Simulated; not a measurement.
Start from CdS in the zinc blende structure (space group F-43m, No. 216; a = 5.9266 Å). Axes: x, y, z lie along the cube axes.

(Cell as relaxed with PBE.)

Levels (PAW): PBE (420 eV, no spin-orbit coupling); r2SCAN (500 eV, scalar-relativistic without spin-orbit coupling).

Each level relaxes its own structure.

```csv
base,PBE,r2SCAN
volume per atom,26.02 Å³,25.38 Å³
lattice parameter a,5.927 Å,5.878 Å
band gap,1.04 eV,1.54 eV
```

One thing is altered: a free-standing slab of 3 layers (6 atoms, 2 a layer) is cut normal to [110], with 15 Å of vacuum and the in-plane cell held at bulk.

```json
[
 {"quantity": "shortest interatomic distance", "PBE": "2.478 Å", "r2SCAN": "…"},
 {"quantity": "shift of the gap caused by the change", "PBE": "+0.71 eV", "r2SCAN": "…"},
 {"quantity": "band gap", "PBE": "1.75 eV", "r2SCAN": "…"}
]
```

### Question
Predict the r2SCAN column.

### Answer

- shortest interatomic distance, r2SCAN: 2.460 Å
- shift of the gap caused by the change, r2SCAN: +0.62 eV
- band gap, r2SCAN: 2.16 eV

PBE's shortest interatomic distance lies 0.018 Å above r2SCAN's (0.7 %); PBE's shift of the gap caused by the change lies 0.09 eV above r2SCAN's; PBE's band gap lies 0.41 eV below r2SCAN's. Neither level is exact; r2SCAN is the comparison here, not a measurement.

No phonon test of stability was made.
